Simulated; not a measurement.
Thickness series in InSe

Consider InSe (space group P-6m2, No. 187; a cell from a computed database, its experimental status unchecked; layered, stacked along the Cartesian z axis).

```yaml
crystal:
  lattice:
    - [4.03638, 0.00000, 0.00000]
    - [-2.01819, 3.49561, 0.00000]
    - [0.00000, 0.00000, 16.61097]
  atoms:
    - { symbol: In, position: [0.00000, 0.00000, 0.58407] }
    - { symbol: In, position: [0.00000, 0.00000, 0.41593] }
    - { symbol: In, position: [0.33333, 0.66667, 0.91592] }
    - { symbol: In, position: [0.33333, 0.66667, 0.08408] }
    - { symbol: Se, position: [0.66667, 0.33333, 0.83860] }
    - { symbol: Se, position: [0.66667, 0.33333, 0.16140] }
    - { symbol: Se, position: [0.33333, 0.66667, 0.66130] }
    - { symbol: Se, position: [0.33333, 0.66667, 0.33870] }
```

Free-standing slabs (2 atom(s) a layer) normal to the stacking axis with 15 Å of vacuum; in-plane cell relaxed.

Levels (PAW, earlier PAW set): PBE-D3(BJ) (420 eV, no SOC); r2SCAN+rVV10 (500 eV, no SOC).

The base cell above is that of PBE-D3(BJ); each level relaxes its own structures.

```csv
case,"in-plane lattice parameter a, PBE-D3(BJ)","in-plane lattice parameter a, r2SCAN+rVV10"
1 layer,4.199 Å,(withheld)
2 layers,4.027 Å,(withheld)
3 layers,4.074 Å,4.015 Å
4 layers,4.032 Å,4.016 Å
```

### Question
Some entries are withheld; estimate them.

### Answer

- 1 layer, in-plane lattice parameter a, r2SCAN+rVV10: 4.006 Å
- 2 layers, in-plane lattice parameter a, r2SCAN+rVV10: 4.012 Å

PBE-D3(BJ) lies above r2SCAN+rVV10 in every row, by 0.015 Å to 0.193 Å. They disagree on the order of 2 layers and 1 layer and of 3 more pairs.

No phonon test of stability was made. The final runs are not spin-polarised.
